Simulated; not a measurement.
Start of a relaxation of zinc blende MgTe, (111) cell, strained to InSb (MgTe held in this type, which need not be the stable form; held in plane at the lattice of InSb):

```
CELL_PARAMETERS angstrom
      4.69247     0.00000     0.00000
     -2.34624     4.06380     0.00000
      0.00000     0.00000    11.13677
ATOMIC_POSITIONS crystal
  Mg 0.00000 0.00000 0.00000
  Te 0.00000 0.00000 0.25000
  Mg 0.33333 0.66667 0.33333
  Te 0.33333 0.66667 0.58333
  Mg 0.66667 0.33333 0.66667
  Te 0.66667 0.33333 0.91667
```

All values below come from PBE (plane waves to 420 eV, PAW). Spin–orbit coupling is left out. Its k-point mesh 9×9×3, Fermi–Dirac width 0.01 eV.

Held fixed: cell quantities a, b, angles; free forces relaxed under 0.01 eV/Å.

Question: What does it relax into, and how much energy is released?

Answer: The energy falls by 0.010 eV, and the end has space group R3m, which the start had and the run cannot lower.

```
CELL_PARAMETERS angstrom
      4.69247     0.00000     0.00000
     -2.34624     4.06380     0.00000
      0.00000     0.00000    11.10320
ATOMIC_POSITIONS crystal
  Mg 0.00000 0.00000 0.99791
  Te 0.00000 0.00000 0.25209
  Mg 0.33333 0.66667 0.33124
  Te 0.33333 0.66667 0.58543
  Mg 0.66667 0.33333 0.66457
  Te 0.66667 0.33333 0.91876
```
